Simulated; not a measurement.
## Effective masses and thermopower of AlP under load (space group I-4m2)

```yaml
crystal:
  lattice:
    - [0.00000, 2.76033, 2.67726]
    - [2.76033, 0.00000, 2.67726]
    - [2.76033, 2.76033, 0.00000]
  atoms:
    - { symbol: Al, position: [0.00000, 0.00000, 0.00000] }
    - { symbol: P, position: [0.75000, 0.75000, 0.75000] }
```

The numbers are results of r2SCAN with spin-orbit coupling, rigid bands (plane waves, PAW), not measurements. Condition of this run: uniaxial stress zz = 2 GPa (compression positive) (the target of the relaxation). Cell: cell and atoms relaxed with r2SCAN, then loaded as said.

```
Item                                                                                                                                                               Value
---------------------------------------------------------------------------------------------------------------------------------------  -------------------------------
band gap                                                                                                                                                         1.70 eV
electron conductivity mass (300 K, dilute)                                                                                               0.28 (x), 0.28 (y), 0.76 (z) mₑ
hole conductivity mass (300 K, dilute)                                                                                                   0.65 (x), 0.65 (y), 0.52 (z) mₑ
effective density of states N_c (300 K)                                                                                                                      6.1e18 cm⁻³
effective density of states N_v (300 K)                                                                                                                      1.3e19 cm⁻³
density-of-states mass, electrons                                                                                                                                0.39 mₑ
density-of-states mass, holes                                                                                                                                    0.65 mₑ
Seebeck coefficient, n-type 1e19 cm⁻³, 300 K                                                                                                                   -185 μV/K
best n-type power factor at 300 K for τ = 10 fs (best axis; densities from 1e16 to 1e21 cm⁻³ tried, whether or not they can be reached)      6.7 μW/(cm·K²) at 3e20 cm⁻³
Seebeck coefficient, p-type 1e19 cm⁻³, 300 K                                                                                                                    307 μV/K
```

Rigid bands; masses and Seebeck coefficients take one relaxation time τ for all states and one kind of carrier; polarons and phonon drag are left out.
